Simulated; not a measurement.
Reference: Ir (Fm-3m), PBEsol, DFPT electron-phonon coupling, linearised Boltzmann equation (plane waves, PAW, scalar-relativistic); geometry: relaxed with this functional, without spin-orbit coupling.

Space group Fm-3m (No. 225); a = b = c = 3.8299 Å, α = β = γ = 90.00°

| atom | site | symmetry | x | y | z |
|---|---|---|---|---|---|
| Ir | 4a | m-3m | 0.0000 | 0.0000 | 0.0000 |
(The calculation used a cell of 1 atom; values per cell refer to that cell.)

| Property | Result |
|---|---|
| resistivity at 300 K | 4.4 μΩ·cm |
| electron-phonon coupling λ | 0.40 |
| logarithmic mean phonon energy | 18.4 meV |

Question: Swap Ir for Rh, keeping the structure type. How do these values move?

Answer: Rh (Fm-3m): volume per atom 14.0 to 13.5 Å³; resistivity at 300 K stays about the same (4.4 μΩ·cm to 4.3 μΩ·cm); electron-phonon coupling λ stays about the same (0.40 to 0.37); logarithmic mean phonon energy rises (18.4 meV to 22 meV).

Question: Swap Ir for Au, keeping the structure type. How do these values move?

Answer: Au (Fm-3m): volume per atom 14.0 to 17.0 Å³; resistivity at 300 K falls (4.4 μΩ·cm to 2.4 μΩ·cm); electron-phonon coupling λ falls (0.40 to 0.169); logarithmic mean phonon energy falls (18.4 meV to 9.1 meV).

Moves up to 12 % count as about the same. Metals; harmonic phonons alone scatter; means over directions. Halving the electron mesh moves these values by up to 8 %; q meshes are mostly untested. Some of the runs warned that the eigensolver left states short of its tolerance. Spin-orbit coupling is left out.

The missing spin-orbit coupling matters most for Au (Fm-3m), Ir (Fm-3m).
